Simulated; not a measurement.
# Response to strain in BAs

Base system: BAs in the zinc blende structure (space group F-43m, No. 216; a = 4.809 Å). Axes: x, y, z lie along the cube axes.

Strains are applied to the cell and any free atomic positions relax; under biaxial strain the out-of-plane vector relaxes too.

Level of theory: DFT with PBE, PAW potentials and a 420 eV plane-wave cutoff, no spin-orbit coupling.

| change | ratio −ε⊥/ε∥ | band gap |
|---|---|---|
| base | – | 1.21 eV |
| biaxial strain −3.00 %, plane normal [001], relaxed out of plane | 0.48 | 0.82 eV |
| biaxial strain −1.50 %, plane normal [001], relaxed out of plane | 0.48 | … |
| biaxial strain −1.00 %, plane normal [001], relaxed out of plane | 0.48 | … |
| biaxial strain −0.50 %, plane normal [001], relaxed out of plane | – | 1.15 eV |
| biaxial strain +0.50 %, plane normal [001], relaxed out of plane | – | 1.11 eV |
| biaxial strain +1.00 %, plane normal [001], relaxed out of plane | 0.47 | … |
| biaxial strain +1.50 %, plane normal [001], relaxed out of plane | 0.47 | … |
| biaxial strain +2.00 %, plane normal [001], relaxed out of plane | 0.48 | 0.82 eV |
| biaxial strain +3.00 %, plane normal [001], relaxed out of plane | 0.48 | 0.63 eV |

What belongs in the blanks?


- biaxial strain −1.50 %, plane normal [001], relaxed out of plane, band gap: 1.02 eV
- biaxial strain −1.00 %, plane normal [001], relaxed out of plane, band gap: 1.08 eV
- biaxial strain +1.00 %, plane normal [001], relaxed out of plane, band gap: 1.01 eV
- biaxial strain +1.50 %, plane normal [001], relaxed out of plane, band gap: 0.91 eV

Whether these cells are dynamically stable was not tested.
